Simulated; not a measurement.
Step 3 of the relaxation of H interstitial started at a bond centre in 2H silicon carbide, charge +1: positions (Å) and forces (eV/Å). The numbers are results of PBE, PAW (plane waves to 420 eV), not measurements. 2×2×2 shifted k-points, no spin polarisation. The relaxation began from host sites, with small random moves. Other starts of this defect can end lower.

```
97
Lattice="9.2765 0.0000 0.0000 0.0000 10.7116 0.0000 0.0000 0.0000 10.1479" Properties=species:S:1:pos:R:3:forces:R:3 pbc="T T T"
Si     0.0040     1.4443     0.1176    0.0599   -4.2851    1.3128
Si    -0.0014     3.5716     2.5265    0.0038    0.0114   -0.0349
Si     1.5700     0.8723     2.5688   -0.0021   -0.0057   -0.0366
Si     1.6031     4.5280     0.0084   -0.1332   -0.0058   -0.1026
C      0.0005     1.7495     1.9399    0.0130    0.0007   -0.0235
C     -0.0022     3.5704     4.4335    0.0211   -0.0237   -0.0412
C      1.5482     0.8903     4.4619   -0.0074   -0.0213   -0.0142
C      1.5471     4.4599     1.8994    0.0133   -0.0399    0.0299
Si     0.0000     1.7883     5.0761   -0.0181   -0.0139    0.0347
Si    -0.0014     3.6167     7.5212    0.0082   -0.0566    0.0665
Si     1.5511     0.8885     7.5989   -0.1059    0.0292    0.0181
Si     1.5536     4.4707     5.0503    0.0060   -0.0007    0.0665
C     -0.0005     1.7997     7.0006    0.0152   -0.0052   -0.0403
C     -0.0045     3.8438     9.4129    0.0287   -1.2089    0.6956
C      1.5702     0.8571     9.5156   -0.0273    0.0180    0.0160
C      1.5579     4.4798     6.9544    0.0156   -0.0015   -0.0797
Si    -0.0022     7.1483    -0.0030    0.0277   -0.0577    0.0053
Si    -0.0003     8.9189     2.5421    0.0017   -0.0280    0.0047
Si     1.5456     6.2520     2.5344   -0.0049    0.0079   -0.0178
Si     1.5656     9.7744     0.0087    0.0460   -0.0613   -0.0335
C     -0.0005     7.1380     1.9001    0.0012    0.0275    0.0092
C     -0.0005     8.9252     4.4444    0.0041    0.0231    0.0064
C      1.5463     6.2520     4.4333   -0.0070    0.0256    0.0106
C      1.5501     9.8090     1.9117   -0.0150    0.0091    0.0110
Si    -0.0007     7.1412     5.0676   -0.0017   -0.0287    0.0025
Si    -0.0008     8.9263     7.6068    0.0004   -0.0139    0.0121
Si     1.5504     6.2621     7.5949    0.0387   -0.0123    0.0370
Si     1.5470     9.8109     5.0782   -0.0040   -0.0017   -0.0166
C     -0.0014     7.1434     6.9757    0.0109    0.0466   -0.0142
C     -0.0006     8.9269     9.5180    0.0092    0.0123   -0.0026
C      1.5585     6.2810     9.5062   -0.0009    0.0385    0.0106
C      1.5452     9.8182     6.9825   -0.0077    0.0139   -0.0090
Si     3.1008     1.7847     0.0111   -0.0371    0.0621    0.0289
Si     3.0966     3.5645     2.5386   -0.0037    0.0302   -0.0078
Si     4.6383     0.8879     2.5457    0.0146   -0.0109   -0.0266
Si     4.6365     4.4614    -0.0025    0.0062   -0.0438   -0.0556
C      3.0919     1.7792     1.9121   -0.0209    0.0123    0.0089
C      3.0945     3.5681     4.4404   -0.0094   -0.0284   -0.0321
C      4.6378     0.8937     4.4489   -0.0015   -0.0163   -0.0016
C      4.6376     4.4569     1.8996   -0.0077    0.0088    0.0406
Si     3.0954     1.7857     5.0801    0.0036    0.0369   -0.0109
Si     3.0912     3.5722     7.5997   -0.0092    0.0832    0.0350
Si     4.6383     0.8960     7.6117    0.0187   -0.0107    0.0342
Si     4.6378     4.4647     5.0696    0.0031   -0.0007    0.0273
C      3.0927     1.7883     6.9881   -0.0190   -0.0414   -0.0304
C      3.0853     3.5648     9.5105    0.0221    0.0216    0.0329
C      4.6398     0.8998     9.5208   -0.0138   -0.0338   -0.0164
C      4.6375     4.4631     6.9774   -0.0049    0.0027   -0.0320
Si     3.1080     7.1496     0.0011   -0.0471   -0.0337   -0.0691
Si     3.0972     8.9174     2.5417    0.0219   -0.0042    0.0055
Si     4.6374     6.2422     2.5363    0.0079   -0.0010   -0.0056
Si     4.6383     9.8265     0.0061   -0.0100    0.0055   -0.0280
C      3.0946     7.1356     1.9036   -0.0029    0.0227    0.0011
C      3.0934     8.9254     4.4438   -0.0060    0.0236    0.0121
C      4.6372     6.2461     4.4396    0.0071    0.0034   -0.0156
C      4.6382     9.8175     1.9091   -0.0026   -0.0034    0.0204
Si     3.0940     7.1414     5.0677    0.0024   -0.0110    0.0042
Si     3.0962     8.9285     7.6028    0.0123   -0.0360    0.0354
Si     4.6371     6.2503     7.6008   -0.0030   -0.0277    0.0368
Si     4.6376     9.8196     5.0751   -0.0011   -0.0092   -0.0060
C      3.0954     7.1459     6.9723   -0.0112    0.0366   -0.0086
C      3.1080     8.9233     9.5118   -0.0023    0.0377    0.0148
C      4.6360     6.2406     9.5097    0.0120    0.0462    0.0171
C      4.6373     9.8265     6.9803    0.0014    0.0028   -0.0059
Si     6.1771     1.7875     0.0121    0.0526    0.0505    0.0141
Si     6.1796     3.5668     2.5377    0.0024    0.0149   -0.0071
Si     7.7082     0.8719     2.5689   -0.0267    0.0095   -0.0534
Si     7.6688     4.5379     0.0057    0.1206   -0.0848   -0.0728
C      6.1858     1.7817     1.9127    0.0118   -0.0265    0.0136
C      6.1819     3.5685     4.4394   -0.0152   -0.0059   -0.0233
C      7.7278     0.8905     4.4612    0.0106   -0.0266   -0.0024
C      7.7279     4.4608     1.8965   -0.0047   -0.0093    0.0515
Si     6.1800     1.7870     5.0784    0.0187    0.0134    0.0129
Si     6.1840     3.5741     7.5995   -0.0056    0.0451    0.0530
Si     7.7260     0.8882     7.5992    0.0808    0.0348    0.0077
Si     7.7209     4.4716     5.0520   -0.0082    0.0037    0.0677
C      6.1847     1.7894     6.9871   -0.0036   -0.0464   -0.0203
C      6.1893     3.5684     9.5106   -0.0237    0.0053    0.0249
C      7.7078     0.8576     9.5154    0.0637    0.0278    0.0464
C      7.7163     4.4806     6.9574   -0.0089    0.0187   -0.1382
Si     6.1642     7.1522    -0.0005    0.0330   -0.0281   -0.0322
Si     6.1786     8.9177     2.5427   -0.0232   -0.0127   -0.0141
Si     7.7300     6.2530     2.5343   -0.0095   -0.0054   -0.0119
Si     7.7113     9.7763     0.0079   -0.0619   -0.0729   -0.0040
C      6.1804     7.1362     1.9030   -0.0024    0.0197    0.0049
C      6.1817     8.9257     4.4442    0.0030    0.0190    0.0087
C      7.7286     6.2527     4.4339    0.0009    0.0219    0.0021
C      7.7260     9.8086     1.9124    0.0156    0.0193   -0.0100
Si     6.1804     7.1420     5.0680   -0.0006   -0.0206    0.0000
Si     6.1784     8.9294     7.6034   -0.0051   -0.0393    0.0239
Si     7.7236     6.2638     7.5958   -0.0377   -0.0159    0.0098
Si     7.7282     9.8105     5.0771    0.0084    0.0178    0.0031
C      6.1790     7.1462     6.9723    0.0006    0.0430    0.0003
C      6.1675     8.9258     9.5123    0.0049    0.0166   -0.0024
C      7.7128     6.2870     9.5055    0.0092    0.0377    0.0038
C      7.7300     9.8182     6.9819    0.0065    0.0133   -0.0072
H     -0.0316     2.7370    -0.2836   -0.1152    5.4465   -1.8354
```

The cell's energy here lies 0.87 eV above the relaxed end, reached after 17 steps.
